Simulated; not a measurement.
Take Mo in the bcc (W type) structure (space group Im-3m, No. 229; a = 3.161 Å; relaxed with 0.1 eV smearing) as the base. Axes: x, y, z lie along the cube axes.

The values are results of PBE, PAW, 420 eV (without spin-orbit coupling), not measurements.

Before the change:

- Shortest interatomic distance = 2.738 Å

Modification: tensile biaxial strain of 3.00 % in the plane normal to [001], as in epitaxy on a mismatched substrate; the out-of-plane cell vector and the atoms relax.

Q: What does the calculation give for the in-plane stress after the change?

A: The mean in-plane stress (compression positive) comes out as -13.6 GPa.

Q: What does the calculation give for the out-of-plane strain after the change?

A: The out-of-plane strain comes out as -1.97 %.

Q: Estimate the effect on the shortest interatomic distance.

A: The shortest interatomic distance goes up by 0.0375 Å to 2.775 Å.

Q: Predict the new energy relative to the base.

A: The energy grows by 42 meV/atom.

No phonon test of stability was made. All final runs are without spin polarisation.
